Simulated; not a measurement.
Take CsPbBr$_{3}$ in the cubic perovskite structure (space group Pm-3m, No. 221; a = 5.8721 Å) as the base. Axes: x, y, z lie along the cube axes.

Level of theory: DFT with PBEsol, PAW potentials and a 420 eV plane-wave cutoff, no SOC.

Now apply this change: an isotropic linear strain of +1.80 %; the atoms relax in the strained cell.

Q: Predict the stress tensor and what it implies for the stiffness.

A: Stress of the strained cell less that of the base (GPa, compression positive):
```
  -1.01    0.00    0.00
   0.00   -1.01    0.00
   0.00    0.00   -1.01
```

Then B = −ΔP/(ΔV/V₀) with ΔV/V₀ = 0.0550 gives secant stiffness values (nonlinear terms included at this strain): B ≈ 18 GPa.

As a check, the harmonic strain energy −½ V₀ Δσ:ε is 6.9 meV/atom; the computed energy rise is 7.4 meV/atom.

No phonon test of stability was made. Many cubic perovskites are stable only at high temperature; tilts and polar distortions were not tested. This is not the structure that CsPbBr3 has at room temperature and ambient pressure.
